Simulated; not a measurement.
ZnTe (F-43m), PBEsol with spin-orbit coupling, rigid bands: Condition of this run: hydrostatic pressure 10 GPa (the target of the relaxation). band gap 1.49 eV, N_c = 3.97e19 cm⁻³ and N_v = 1.13e19 cm⁻³ at 300 K, conductivity masses of 0.359 mₑ (electrons) and 0.365 mₑ (holes). Take k_BT = 0.02585 eV.

Q: What built-in voltage has an abrupt junction with N_A = 1e17 and N_D = 1e17 cm⁻³, all dopants ionised?

A: V_bi = E_g/e − (k_BT/e) ln(N_c N_v/(N_A N_D)) = 1.49 − 0.02585 × 10.71 = 1.21 V. It follows the computed gap one for one.

Q: What thermal injection velocity √(2k_BT/πm) limits a ballistic channel?

A: 8.98e6 cm/s for electrons and 8.91e6 cm/s for holes, a ratio of √(m_h/m_e) = 1.01, for dilute carriers.

Q: Find the intrinsic carrier density and the intrinsic Fermi level.

A: n_i = √(N_c N_v) exp(−E_g/2k_BT) = 2.12e19 × exp(−28.82) = 6.5e6 cm⁻³. The level lies (k_BT/2) ln(N_v/N_c) = -16 meV from mid-gap (positive towards the conduction band). Each 0.1 eV added to the gap lowers n_i by a factor of 6.9.

Rigid, parabolic bands with the computed gap; masses take one relaxation time for all states.
